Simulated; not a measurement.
# Converging the k-point mesh: NbAs (Imm2, 4 atoms in the cell)

```yaml
crystal:
  lattice:
    - [-1.74194, 1.74194, 5.93455]
    - [1.74194, -1.74194, 5.93455]
    - [1.74194, 1.74194, -5.93455]
  atoms:
    - { symbol: Nb, position: [0.75393, 0.75393, 0.00000] }
    - { symbol: Nb, position: [0.49972, 0.99972, 0.50000] }
    - { symbol: As, position: [0.16728, 0.16728, 0.00000] }
    - { symbol: As, position: [0.91728, 0.41728, 0.50000] }
```

Method of the run: PBEsol, default PAW files made with PBE (plane waves).

Base settings: basis.ecutwfc = 30.9 Ry; kpoints.mp_grid.grid = 8 8 8; hamiltonian.xc = pbesol; hamiltonian.pseudopotentials = {kind: paw} (the program's default PAW files); scf.occupations.method = gaussian; scf.occupations.width = 0.0073 Ry.

Only quantities that move along the ladder and can be compared are tabulated.

The count of work is k-points × plane waves × bands × iterations; it is no time. 

The starting cell comes from a database of computed structures (which also holds hypothetical and non-ambient phases and stackings), without a prior relaxation at this level. Its lattice was rescaled by up to half a per cent. One atom was moved a little off its site on purpose. Spin polarisation is off. In the base run, with a pressure of about -8 GPa the cell is away from its equilibrium volume at this level. The program's pressure includes its estimate of the finite-basis (Pulay) stress.

Steps (kpoints.mp_grid.grid): 2 2 2; 3 3 3; 4 4 4; 5 5 5; 6 6 6; 8 8 8; 9 9 9; 11 11 11; 14 14 14; 15 15 15.

Question: What is the coarsest kpoints.mp_grid.grid that holds the pressure within 0.05 GPa of the last step, with all finer ones?

Answer: 9 9 9, at 0.24 of the last step's count of work; the step before is off by 0.06 GPa.

Question: What is the coarsest kpoints.mp_grid.grid that holds the free energy within 0.5 meV/atom of the last step, with all finer ones?

Answer: 14 14 14; the step before is off by 0.74 meV/atom.

| kpoints.mp_grid.grid | free energy less the last step's (meV/atom) | pressure (GPa) | largest difference of a force vector from the last step's (eV/Å) | count of work / last |
|---|---|---|---|---|
| 2 2 2 | 224.11 | -4.80 | 0.549 | 0.011 |
| 3 3 3 | 51.31 | -6.73 | 0.068 | 0.016 |
| 4 4 4 | 34.34 | -7.13 | 0.066 | 0.035 |
| 5 5 5 | 13.00 | -7.38 | 0.019 | 0.053 |
| 6 6 6 | 6.91 | -7.44 | 0.044 | 0.090 |
| 8 8 8 | 2.98 | -7.52 | 0.018 | 0.19 |
| 9 9 9 | 1.86 | -7.54 | 0.014 | 0.24 |
| 11 11 11 | 0.74 | -7.56 | 0.008 | 0.42 |
| 14 14 14 | 0.10 | -7.57 | 0.003 | 0.84 |
| 15 15 15 | 0.00 | -7.58 | 0.000 | 1.0 |

Keys are those of the program.
